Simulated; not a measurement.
The parent structure is AgI in the rock salt structure (space group Fm-3m, No. 225; a = 6.1581 Å; a model cell, its experimental status unchecked).

(Cell as relaxed with PBE.)

Levels (PAW): PBE (420 eV, no SOC); PBEsol (420 eV, no spin-orbit coupling).

Each level relaxes its own structure.

```csv
base,PBE,PBEsol
volume per atom,29.19 Å³,26.80 Å³
lattice parameter a,6.158 Å,5.985 Å
band gap,0.72 eV,0.38 eV
```

Modification: the cell is scaled by 1.0329 in all directions; the atoms relax in the strained cell.

| quantity | PBE | PBEsol |
|---|---|---|
| valley order (the lowest conduction-band minima on the path, energy above the VBM, named in the base's zone) | Γ 0.93 eV; X along ⟨100⟩ 0.96 eV | ? |
| energy relative to the base (free energy F) | +27 meV/atom | ? |
| pressure | -2.58 GPa | ? |
| shift of the gap caused by the change | +0.21 eV | ? |

Task: What does PBEsol give?

Result: 
- valley order (the lowest conduction-band minima on the path, energy above the VBM, named in the base's zone), PBEsol: X along ⟨100⟩ 0.65 eV; Γ 0.84 eV
- energy relative to the base (free energy F), PBEsol: +33 meV/atom
- pressure, PBEsol: -3.50 GPa
- shift of the gap caused by the change, PBEsol: +0.27 eV

They order the valleys differently; PBE's energy relative to the base lies 6.5 meV/atom below PBEsol's; PBE's pressure lies 0.92 GPa above PBEsol's; PBE's shift of the gap caused by the change lies 0.06 eV below PBEsol's. Neither level is exact; PBEsol is the comparison here, not a measurement.

Spin-orbit coupling, missing from the scalar runs, can matter with I. Stability against distortions was not tested. This is not the structure that AgI has at room temperature and ambient pressure.
